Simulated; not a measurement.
For PtBi (P6₃/mmc, No. 194, 4 atoms in the cell; start mp-1066078), PBE (plane waves, PAW) gives:

- lattice constant a: 4.426 Å
- lattice parameter c: 5.579 Å
- bulk modulus B0: 106 GPa

**Question.** What does r²SCAN (plane waves, PAW) give for the same quantities?

**Answer.** 
- lattice constant a: 4.377 Å (shrinks by 1.1 %)
- lattice parameter c: 5.548 Å (shrinks by 0.6 %)
- bulk modulus: 118 GPa (goes up by 11 %)

Changes are worked out from the printed values.

Unless a cell is named, each level is at its own relaxed cell (PBE 23.66, r²SCAN 23.01 Å³/atom).

Levels without +SOC leave out spin–orbit coupling, which shifts energies and cells of such heavy elements.

The crystal itself was run without spin with PBE, r²SCAN; a magnetic state was not tried in these runs.

Caveats: the bulk modulus is −V dP/dV from two relaxed cells at ±2 % in volume (PBE, r²SCAN); the relaxation could not lower the start's symmetry, so the cell can be a saddle point above a distorted one (PBE, r²SCAN). The program's density-functional and Hartree–Fock values are scalar-relativistic unless marked +SOC, with PAW data made under PBE.

A start named mp-… is a Materials Project structure, which need not be a measured phase.
